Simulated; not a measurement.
Take ZnSiP$_{2}$ in the chalcopyrite structure (space group I-42d, No. 122; a = 5.353 Å, c = 10.445 Å) as the base. Axes: x, y, z lie along a, b, c of the conventional cell.

The values are results of PBEsol, PAW, 420 eV (no spin-orbit coupling), not measurements.

Base values:

The valence-band top at Γ is 0.00, -0.12, -0.12 eV, the shortest interatomic distance is 2.255 Å and the pressure is 0.00 GPa. The electron mass comes out as 1.4 mₑ along c, 0.25 mₑ across (at Γ).

The change: tensor shear ε_xz = +0.40 % (engineering shear γ = 0.0080); the atoms relax in the strained cell.

Question: Estimate the effect on the valence-band top at Γ.

Answer: The valence-band top at Γ (three highest levels, from the VBM) goes from 0.00, -0.12, -0.12 eV to 0.00, -0.13, -0.14 eV.

Question: What does the calculation give for the shortest interatomic distance after the change?

Answer: The shortest interatomic distance falls by 0.003 Å (2.255 Å → 2.252 Å).

Question: What happens to the pressure?

Answer: The pressure (mean of the normal stresses, compression positive) stays 0.00 GPa.

Question: Predict the new electron mass.

Answer: The electron mass changes from 1.4 mₑ along c, 0.25 mₑ across (at Γ) to 1.4 mₑ along z, 0.25 mₑ across (at Γ).

The levels and masses belong to the bands next to the band gap. Masses are band curvatures over ±0.01 Å⁻¹ around the edge. No phonon test of stability was made.
